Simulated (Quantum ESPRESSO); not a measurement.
Density of states of AgI (F-43m, 2 atoms in the cell).

```
AgI
1.0
   -3.26798     0.00000     3.26798
    0.00000     3.26798     3.26798
   -3.26798     3.26798     0.00000
Ag I
1 1
Direct
  0.00000   0.00000   0.00000
  0.75000   0.75000   0.75000
```

Level of theory: LDA (PZ), GBRV 1.5 ultrasoft (LDA) pseudopotentials (plane waves; Quantum ESPRESSO).

SCF settings: ecutwfc = 40 Ry; ecutrho = 320 Ry; occupations = fixed; potentials = {Ag: ag_lda_v1.4.uspp.F.UPF, I: i_lda_v1.uspp.F.UPF}; K_POINTS = automatic 9 9 9 0 0 0; nbnd = 17; conv_thr = 1e-09 Ry; mixing_beta = 0.4. Keys of the DOS step: nscf.calculation = nscf; nscf.verbosity = high; nscf.nbnd = 20; nscf.startingwfc = random; nscf.diago_thr_init = 1e-06; nscf.diagonalization = cg; nscf.K_POINTS = automatic 14 14 14 0 0 0; dos.x.fildos = dos.dat; dos.x.Emin = -15 eV; dos.x.Emax = 30 eV; dos.x.DeltaE = 0.05 eV; dos.x.ngauss = 0; dos.x.degauss = 0.00147 Ry.

The starting cell comes from a database of computed structures (which also holds hypothetical and non-ambient phases and stackings), without a prior relaxation at this level. Its lattice was rescaled by a random factor within 2.5 % of one. Spin-orbit coupling is off.

Total DOS (both spins), as means of the tabulated values in each energy bin; the zero is the program's Fermi level or highest filled level, and the curve is cut to this window:

```
E (eV) | states/eV/cell
    -7.80 |  0.00
    -7.40 |  0.00
    -7.00 |  0.00
    -6.60 |  0.00
    -6.20 |  0.00
    -5.80 |  0.00
    -5.40 |  0.00
    -5.00 |  0.00
    -4.60 | # 0.41
    -4.20 | ################## 6.39
    -3.80 | ########################### 9.66
    -3.40 |  0.00
    -3.00 | ############################## 10.6
    -2.60 | ###### 2.29
    -2.20 | #### 1.36
    -1.80 | ####### 2.39
    -1.40 | ####### 2.55
    -1.00 | ########## 3.69
    -0.60 | ##### 1.67
    -0.20 | ### 0.94
     0.20 |  0.00
     0.60 |  0.00
     1.00 |  0.00
     1.40 |  0.04
     1.80 |  0.00
     2.20 |  0.00
     2.60 | # 0.51
```

The gap on the 14 × 14 × 14 mesh of the DOS step is 1.05 eV. The zeros at 1.80 and 2.20 eV are no second gap: the lowest conduction band runs through them, but its few states there are missed with this finite mesh, narrow broadening and coarse energy step.
